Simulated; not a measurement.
The parent structure is SrTiO$_{3}$ in the cubic perovskite structure (space group Pm-3m, No. 221; a = 3.9364 Å). Axes: x, y, z lie along the cube axes.

Structures relaxed with PBE/PAW, no SOC.

Base:

Simulated powder pattern, Cu Kα, λ = 1.54184 Å (kinematic, ideal powder, no thermal factors, no anomalous dispersion; the 14 strongest lines at most, above 2 %, up to 2θ = 90°):

```
2θ (°)  I/Imax (%)    hkl
------  ----------  -----
22.59          3.8  (100)
32.16          100  (110)
39.66           21  (111)
46.12           41  (200)
51.94          2.9  (210)
57.33           38  (211)
67.27           23  (220)
76.53           16  (310)
81.01          6.3  (311)
85.44          7.7  (222)
```

After one change:

Simulated powder pattern, Cu Kα, λ = 1.54184 Å (kinematic, ideal powder, no thermal factors, no anomalous dispersion; the 14 strongest lines at most, above 2 %, up to 2θ = 90°):

| 2θ (°) | I/Imax (%) |
|---|---|
| 32.27 | 100 |
| 32.76 | 48 |
| 40.00 | 31 |
| 45.54 | 22 |
| 47.01 | 39 |
| 57.23 | 19 |
| 58.17 | 36 |
| 67.53 | 23 |
| 68.68 | 11 |
| 75.74 | 8.3 |
| 77.93 | 7.7 |
| 78.20 | 7.6 |
| 82.55 | 6.1 |
| 86.33 | 11 |

Task: What was done to the base?
A) biaxial strain −1.20 %, plane normal [001], relaxed out of plane
B) biaxial strain −3.00 %, plane normal [001], relaxed out of plane
C) biaxial strain −1.80 %, plane normal [001], relaxed out of plane

Result: C, biaxial strain −1.80 %, plane normal [001], relaxed out of plane. Its volume per atom is 11.91 Å³ against 12.20 Å³, and its space group is P4/mmm (No. 123).

Stability against distortions was not tested. The final runs are not spin-polarised. Many cubic perovskites are stable only at high temperature; tilts and polar distortions were not tested.
